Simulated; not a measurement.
Base system: LiH in the rock salt structure (space group Fm-3m, No. 225; a = 4.007 Å). Axes: x, y, z lie along the cube axes.

Method: DFT with PBE, PAW potentials and a 420 eV plane-wave cutoff, scalar-relativistic without spin-orbit coupling.

For the base:

The pressure is 0.00 GPa.

The change: tensile biaxial strain of 1.80 % in the plane normal to [001], as in epitaxy on a mismatched substrate; the out-of-plane cell vector and the atoms relax.

Problem. Estimate the effect on the pressure, ratio −ε⊥/ε∥ and energy relative to the base.

Solution. The pressure (mean of the normal stresses, compression positive) goes from zero to -1.00 GPa; the ratio −ε⊥/ε∥ is 0.32; the energy goes up by 1.4 meV/atom.

Whether these cells are dynamically stable was not tested.
